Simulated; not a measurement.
Substrate model: Si(100) 2x1 dimer surface, one row of 4 dimers, 5 layers, bottom layer H-capped and fixed, every top atom capped by H; cell 7.7 x 15.3 Å; two neighbouring H replaced by OH; about 5 Å thick over the host's atoms, 24 atoms held; the lower dihydride is canted and the layers over it are shifted sideways by a few tenths of an Å, alike in all states. Calculation: PBE-D3(BJ) (plane waves to 420 eV, PAW). k mesh 2 x 1 x 1. The slab states were run without spin polarisation. No Hubbard U. Slab thickness, cell and mesh are as stated and are not converged limits. Energies are static: no zero-point or thermal part. Each state was relaxed from one prepared geometry.

End state of this step: H2O attacks the fragment of DMZ (once exchanged) and alkane forms. Atoms near the product:

```
atom    x (Å)   y (Å)   z (Å)
------  -----  ------  ------
Si(1)   9.354   4.486   7.586
H(30)   8.821   4.469   8.993
H(31)   4.616   4.467   9.003
O(62)   4.940   8.277   9.124
O(64)   8.389   8.332   9.078
H(65)   8.447   7.512   9.598
Zn(a0)  6.299   9.389   9.580
C(a5)   6.957   6.198  11.190
H(a6)   6.150   6.494  10.509
H(a7)   7.722   5.636  10.638
H(a8)   6.551   5.551  11.975
O(b0)   7.183  10.763  10.314
H(b1)   7.402   7.083  11.662
H(b2)   6.558  11.469  10.545
```

### Question
What energy does it take to move CH4 into the gas, one a cell, with the surface relaxed behind it, and what are its closest contacts before it leaves?

### Answer
0.19 eV. Its closest contacts to the rest of the cell: H(a7)...H(65) 2.26 Å, H(a7)...H(30) 2.30 Å, H(b1)...H(65) 2.35 Å.

Here DMZ is dimethylzinc.
